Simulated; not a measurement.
Start of a relaxation of rock-salt TiN (1 1 1) on ferroelectric LiNbO3 (0 0 1) (film strained to the substrate, started from cuts of the bulks and a machine-learned relaxation; slabs Li6Nb6O18 and N12Ti12, which can lie off the formulas), prepared with a machine-learned potential:

```xyz
54
Lattice="5.1906 0.0000 0.0189 2.5953 4.4952 0.0490 -0.9876 0.6209 24.7719" Properties=species:S:1:pos:R:3 pbc="T T T"
Li     2.5240     4.5833     3.0751
Li     2.5088     1.6624     1.8457
Nb     5.1160     3.1322     2.1366
Nb     2.5522     1.5687     4.5548
O      5.9584     1.7817     0.8672
O      3.4271     3.1879     0.8977
O      1.5741     2.8897     3.3817
O      5.8521     4.6446     0.9072
O      4.1402     1.7633     3.3205
O      4.4620     4.6105     3.3799
Li     2.5552     1.4981     7.6656
Li     5.1793     3.0366     5.2598
Nb     2.5505     4.5112     6.8709
Nb     5.1452     2.9826     9.2038
O      3.2611     3.0177     5.8091
O      3.5220     0.2130     5.7657
O      4.1571     4.3266     8.2142
O      0.9535     1.3809     5.8137
O      1.6250     3.1942     8.1920
O      4.4915     1.4501     8.1921
Li     5.1087     2.9502    12.2148
Li     2.5500     4.4625     9.9268
Nb     2.5363     1.4505    11.5319
Nb     2.5115     4.4301    13.7440
O      5.7984     4.4258    10.5849
O      0.8912     1.6581    10.5381
O      4.1409     1.3620    12.9309
O      3.5530     2.7928    10.5639
O      1.6257     0.0898    12.8926
O      1.7889     2.9326    12.8786
N      4.9282     2.5703    15.8801
N      2.3507     4.1096    15.6675
N      2.3272     1.0760    15.8797
N      4.0463     4.0469    18.1714
N      4.0564     1.0470    18.1459
N      1.4667     2.5674    18.1501
N      0.5885     1.0219    20.5668
N      3.1851     2.5180    20.5897
N      5.7773     4.0190    20.6127
N      4.9208     2.4800    23.0453
N      2.3202     3.9719    23.0527
N      2.3129     0.9819    23.0301
Ti     0.6172     1.1074    16.7829
Ti     3.2101     2.5461    16.7562
Ti     5.7591     4.0681    16.7811
Ti     4.9138     2.5402    19.3233
Ti     2.3204     4.0356    19.3346
Ti     2.3228     1.0392    19.2992
Ti     4.0473     4.0007    21.8063
Ti     4.0462     1.0024    21.7791
Ti     1.4520     2.5010    21.7839
Ti     0.5673     0.9340    24.1858
Ti     3.2122     2.4330    24.2053
Ti     5.7938     3.9608    24.2385
```

Method: PBE (plane waves to 420 eV, PAW). Scalar-relativistic, without spin–orbit coupling; the runs are not spin-polarised. Its k-point mesh 6×6×1, Fermi–Dirac width 0.05 eV.

Held fixed: cell quantities a, b, gamma; free forces relaxed under 0.04 eV/Å.

Task: What does it relax into, and how much energy is released?

Result: The energy falls by 0.730 eV, and the end has space group P1.

```xyz
54
Lattice="5.1905 -0.0001 0.0227 2.5950 4.4943 0.1071 -0.9687 0.9326 24.5415" Properties=species:S:1:pos:R:3 pbc="T T T"
Li     2.4895     4.6748     3.7630
Li     2.4978     1.7195     1.8901
Nb     5.0916     3.2105     2.2096
Nb     2.4871     1.6592     4.5846
O      5.9533     1.8338     0.8531
O      3.4517     3.2035     0.8766
O      1.4988     2.9682     3.3171
O      5.8882     4.6851     0.9140
O      4.0984     1.9064     3.3045
O      4.4733     4.6818     3.3662
Li     2.4720     1.5882     7.7620
Li     5.0801     3.1402     5.3852
Nb     2.4771     4.6050     6.9326
Nb     5.0626     3.0559     9.1934
O      3.1131     3.1380     5.7139
O      3.4705     0.3383     5.6542
O      4.0646     4.3859     8.1577
O      0.8668     1.4289     5.6694
O      1.5076     3.2933     8.1211
O      4.4344     1.5596     8.0980
Li     5.0464     2.9890    12.2297
Li     2.4650     4.5389     9.9032
Nb     2.4575     1.5074    11.4548
Nb     2.4456     4.4575    13.6264
O      5.6933     4.5149    10.5226
O      0.8354     1.7340    10.4415
O      4.0759     1.3760    12.7910
O      3.4508     2.8359    10.4785
O      1.5450     0.1212    12.7505
O      1.7246     2.9417    12.8113
N      5.0376     2.8827    15.6947
N      2.4405     4.3894    15.5639
N      2.4436     1.3888    15.6684
N      4.1522     4.3342    17.9631
N      4.1645     1.3330    17.9183
N      1.5685     2.8444    17.9345
N      0.6907     1.2745    20.3547
N      3.2828     2.7973    20.3992
N      5.8790     4.2797    20.4412
N      5.0042     2.7389    22.8410
N      2.4135     4.2250    22.8716
N      2.4007     1.2304    22.7974
Ti     0.7451     1.4200    16.5544
Ti     3.3386     2.8180    16.5872
Ti     5.8340     4.3643    16.6375
Ti     5.0144     2.8192    19.1794
Ti     2.4347     4.3046    19.1526
Ti     2.4186     1.3066    19.1371
Ti     4.1363     4.2539    21.7008
Ti     4.1471     1.2558    21.5466
Ti     1.5531     2.7634    21.5934
Ti     0.6350     1.2253    24.0281
Ti     3.2703     2.6618    24.0702
Ti     5.8998     4.2256    24.1138
```
